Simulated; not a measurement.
## MgTe: response to strain

Base system: MgTe in the zinc blende structure (space group F-43m, No. 216; a = 6.4393 Å). Axes: x, y, z lie along the cube axes.

Strains are applied to the cell and any free atomic positions relax; under biaxial strain the out-of-plane vector relaxes too.

Calculations: PBEsol, no SOC.

Notes on the quantities. in-plane stress: mean in-plane stress (compression positive); energy relative to the base: free energy F.

| variant | in-plane stress | band gap | volume per atom | energy relative to the base |
|---|---|---|---|---|
| base | – | 2.35 eV | 33.38 Å³ | 0 meV/atom |
| biaxial strain −2.50 %, plane normal [111], relaxed out of plane | +1.6 GPa | 2.32 eV | 32.41 Å³ | +8.1 meV/atom |
| biaxial strain −2.08 %, plane normal [111], relaxed out of plane | +1.3 GPa | 2.33 eV | 32.58 Å³ | +5.6 meV/atom |
| biaxial strain −1.67 %, plane normal [111], relaxed out of plane | ___ | 2.34 eV | ___ | ___ |
| biaxial strain −1.25 %, plane normal [111], relaxed out of plane | +0.8 GPa | 2.35 eV | 32.89 Å³ | +2.0 meV/atom |
| biaxial strain −0.83 %, plane normal [111], relaxed out of plane | +0.5 GPa | 2.35 eV | 33.05 Å³ | +0.9 meV/atom |
| biaxial strain −0.42 %, plane normal [111], relaxed out of plane | +0.3 GPa | 2.35 eV | 33.21 Å³ | +0.2 meV/atom |
| biaxial strain +0.42 %, plane normal [111], relaxed out of plane | -0.3 GPa | 2.29 eV | 33.53 Å³ | +0.2 meV/atom |
| biaxial strain +0.83 %, plane normal [111], relaxed out of plane | -0.5 GPa | 2.24 eV | 33.68 Å³ | +0.9 meV/atom |
| biaxial strain +1.25 %, plane normal [111], relaxed out of plane | -0.8 GPa | 2.19 eV | 33.84 Å³ | +2.0 meV/atom |

### Question
What belongs in the blanks?

### Answer

- biaxial strain −1.67 %, plane normal [111], relaxed out of plane, in-plane stress: +1.1 GPa
- biaxial strain −1.67 %, plane normal [111], relaxed out of plane, volume per atom: 32.73 Å³
- biaxial strain −1.67 %, plane normal [111], relaxed out of plane, energy relative to the base: +3.6 meV/atom

With Te present, leaving out spin-orbit coupling can change the band edges. No phonon test of stability was made.
